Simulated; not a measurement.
Ag(Ga,In)S2: Ag2GaInS4

A 16-atom cell of Ag(Ga,In)S2 started in the chalcopyrite structure, site fractions Ga 0.500, In 0.500, short-range order 0.00 among the nearest mixed sites of the first mixed sublattice (0 is random, a negative value favours unlike neighbours), space group P222_1 at the end, an ordered arrangement that its symmetry holds.

These are PBE (plane waves to 420 eV, PAW) values and carry that method's errors. Spin–orbit coupling is left out; PBE gaps are too small against experiment. Its k-point mesh 4×4×2, Fermi–Dirac width 0.01 eV.

- volume per atom: 23.67 Å³
- Ag–S bonds (within 1.22 times the sum of covalent radii): 2.571 Å on average, from 2.568 to 2.574 (16)
- Ga–S bonds (within 1.22 times the sum of covalent radii): 2.324 Å on average, from 2.320 to 2.328 (8)
- In–S bonds (within 1.22 times the sum of covalent radii): 2.502 Å on average, from 2.501 to 2.503 (8)
- PBE gap over the mesh and listed points off it: 0.60 eV

```yaml
crystal:
  lattice:
    - [5.85805, 0.00000, 0.00000]
    - [0.00000, 5.82633, 0.00000]
    - [0.00000, 0.00000, 11.09566]
  atoms:
    - { symbol: Ag, position: [0.00000, 0.00000, 0.99295] }
    - { symbol: Ag, position: [0.50000, 0.50000, 0.50699] }
    - { symbol: Ag, position: [0.00000, 0.50000, 0.25705] }
    - { symbol: Ag, position: [0.50000, 0.00000, 0.74301] }
    - { symbol: Ga, position: [0.00000, 0.00000, 0.50737] }
    - { symbol: In, position: [0.50000, 0.50000, 0.99245] }
    - { symbol: In, position: [0.50000, 0.00000, 0.25755] }
    - { symbol: Ga, position: [0.00000, 0.50000, 0.74263] }
    - { symbol: S, position: [0.21567, 0.25000, 0.62500] }
    - { symbol: S, position: [0.73959, 0.75000, 0.12500] }
    - { symbol: S, position: [0.76355, 0.27323, 0.86079] }
    - { symbol: S, position: [0.23645, 0.77323, 0.38921] }
    - { symbol: S, position: [0.26041, 0.25000, 0.12500] }
    - { symbol: S, position: [0.78433, 0.75000, 0.62500] }
    - { symbol: S, position: [0.76355, 0.22677, 0.38921] }
    - { symbol: S, position: [0.23645, 0.72677, 0.86079] }
```
